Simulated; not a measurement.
Seebeck coefficient (μV/K, mean over directions) of n-type 2H-SiC (P6_3mc, four atoms a cell) against carrier density, PBEsol with spin-orbit coupling, rigid bands. Computed gap 2.12 eV; densities at which minority carriers matter at this gap, or further valleys turn the trend, are left out. Conductivity mass 0.36 mₑ (harmonic mean over directions), N_c = 1.1e19 cm⁻³ at 300 K.

| electron density | 300 K | 500 K | 800 K |
|---|---|---|---|
| 1e16 cm⁻³ | -819 | -886 | -948 |
| 1e17 cm⁻³ | -621 | -687 | -750 |
| 1e18 cm⁻³ | [?] | [?] | -551 |
| 3e18 cm⁻³ | -330 | -395 | -457 |
| 1e19 cm⁻³ | -231 | -294 | -355 |
| 3e19 cm⁻³ | -148 | -205 | -263 |
| 1e20 cm⁻³ | -78 | -120 | -170 |
| 3e20 cm⁻³ | -39 | -65 | -103 |
| 1e21 cm⁻³ | -30 | -50 | [?] |

**Question.** Fill in the missing entries.

**Answer.** 
- 1e18 cm⁻³, 300 K: -423
- 1e18 cm⁻³, 500 K: -489
- 1e21 cm⁻³, 800 K: -81

Rigid bands with a gap fixed in temperature, one relaxation time for all states, no polarons or phonon drag, and whether or not such doping can be reached.
